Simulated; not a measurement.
We look at the energy of the reaction as written. Reaction: cell B → cell A. A negative value means that the right-hand side lies lower.

Cell A: a sheet of composition Al, 1 atom, square cell of 2.64 Å (7.0 Å²), symmetry P4/mmm, 0.0 Å thick under 16 Å of vacuum, in-plane vectors relaxed; planes from bottom to top: Al; a model cell; spin state with PBE: run without spin, k-point mesh 22×22×1.
```xyz
1
Lattice="2.6386 0.0000 0.0000 0.0000 2.6386 0.0000 0.0000 0.0000 16.0000" Properties=species:S:1:pos:R:3 pbc="T T T"
Al     0.0000     0.0000     8.0000
```

Cell B: a sheet of composition Al, 1 atom, hexagonal cell of 2.68 Å (6.2 Å²), symmetry P6/mmm, 0.0 Å thick under 16 Å of vacuum, in-plane vectors relaxed; planes from bottom to top: Al; a model cell; spin state with PBE: run without spin, k-point mesh 30×30×1.
```
CELL_PARAMETERS angstrom
      2.68401     0.00000     0.00000
     -1.34200     2.32442     0.00000
      0.00000     0.00000    16.00000
ATOMIC_POSITIONS crystal
  Al 0.00000 0.00000 0.50000
```

Plane-wave PAW calculations with the program, its default PAW set, cutoff 420 eV, 500 eV for r2SCAN. The structures are at rest with PBE; other levels are single points on them. Neutral cells; Fermi-Dirac smearing of at most 0.10 eV in the solids, energies taken to zero width. The lattices are those relaxed with PBE, so at other levels the solids can be strained, which adds to the spread. A dispersion term (D3(BJ), or D4 for r2SCAN) was computed beside these levels and is taken off wherever the name lacks it. No zero-point or thermal terms. The cells' k-point meshes differ in density, so the last digit is unsettled. Each cell holds one atom, so buckling or other distortions that need a larger cell, which may lie lower, weren't tried.

Question: Estimate the value that PBE returns for this input.

Answer: 0.27 eV, for cell B → cell A.

Question: How does the value move with the functional?

Answer: 
| Functional | value (eV) | less PBE |
|---|---|---|
| r2SCAN | 0.33 | 0.06 |

Both levels put cell B lower, and r2SCAN by 0.06 eV more than PBE.
